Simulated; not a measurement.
(Pb,Sn)(Se,Te): Pb₃SnSe₂Te₂

A 16-atom cell of (Pb,Sn)(Se,Te) started in the rock salt structure, site fractions Pb 0.750, Sn 0.250, Se 0.500, Te 0.500, short-range order -0.33 among the nearest Pb/Sn sites and -0.17 among the nearest Se/Te sites (0 is random, a negative value favours unlike neighbours), space group Imma at the end, an ordered arrangement that its symmetry holds.

The mixing enthalpy is taken against the end members in the rock salt type (which need not be the stable form of SnSe), relaxed in the same cell and mesh, with SnSe and SnTe held in the symmetric form, which may not be a minimum.

Levels used, each named beside its values: PBE (plane waves to 420 eV, PAW). Geometries and values that name no level are of the first. No spin–orbit coupling; with elements this heavy it can move edges by tenths of an eV. Its k-point mesh 4×4×4, Fermi–Dirac width 0.01 eV.

- volume per atom = 32.16 Å³
- Pb–Se bonds (within 1.22 times the sum of covalent radii) = 3.154 Å on average, from 3.108 to 3.182 (20)
- Pb–Te bonds (within 1.22 times the sum of covalent radii) = 3.214 Å on average, from 3.182 to 3.247 (16)
- Sn–Te bonds (within 1.22 times the sum of covalent radii) = 3.217 Å on average, from 3.179 to 3.254 (8)
- Se–Sn bonds (within 1.22 times the sum of covalent radii) = 3.110 Å on average, from 3.110 to 3.110 (4)
- mixing enthalpy per site of the first mixed sublattice = 38 meV
- departure of the mean lattice parameter from Vegard's line = under 0.15 %, inside the noise of the relaxations
- PBE gap over the mesh and listed points off it = 0.27 eV

```xyz
16
Lattice="-0.0031 6.3546 6.3631 6.3599 0.0000 6.3599 6.3631 6.3546 -0.0031" Properties=species:S:1:pos:R:3 pbc="T T T"
Pb     0.0000     0.0696     0.0000
Pb     3.1173     3.1773    -0.0658
Pb     3.1800    -0.0696     3.1800
Sn     6.4335     3.1773     3.2504
Sn    -0.0735     3.1773     3.1096
Pb     3.1800     6.4242     3.1800
Pb     3.2427     3.1773     6.4258
Pb     6.3599     6.2849     6.3599
Te     3.1800     3.1773     3.1800
Te     6.3615     6.3546     3.1784
Se     6.3599     3.1773     6.3599
Se     9.5415     6.3546     6.3584
Se     3.1784     6.3546     6.3615
Te     6.3599     9.5319     6.3599
Te     6.3584     6.3546     9.5415
Se     9.5399     9.5319     9.5399
```
